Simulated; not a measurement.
Here is the system:

```
CELL_PARAMETERS angstrom
      4.41242     0.00000     0.00000
      0.00000     4.41242     0.00000
      0.00000     0.00000     2.87651
ATOMIC_POSITIONS crystal
  Ge 0.50000 0.50000 0.50000
  Ge 0.00000 0.00000 0.00000
  O  0.30577 0.30577 0.00000
  O  0.69423 0.69423 0.00000
  O  0.19423 0.80577 0.50000
  O  0.80577 0.19423 0.50000
```

Space group of this cell: P4_2/mnm, rutile. The cell is taken as given; by r2SCAN its mean pressure is -1.0 GPa.

Method: r2SCAN (plane waves, PAW).

The current runs along the normal of the first two printed vectors; no spin-orbit coupling. Scaled by the factor s: all lengths (ions clamped). Meshes 8×8×10 and 8×8 across the current in all rows.

| s | mean pressure (GPa) | band gap (eV) |
|---|---|---|
| 0.98 | 17.7 | 3.40 |
| 1.00 | -1.0 | 2.45 |
| 1.02 | -14.8 | ? |

Question: Take the slope of the band gap against ln s from the two given rows, extrapolate to s = 1.02, and say what the run there gives.

Answer: Slope = (3.40 − 2.45) / ln 0.98 = -47.0 eV. The line gives 2.45 + (-47.0) × ln 1.02 = 1.52 eV. The run gives 1.59 eV, 0.07 eV over the line, 8 % of the predicted step.
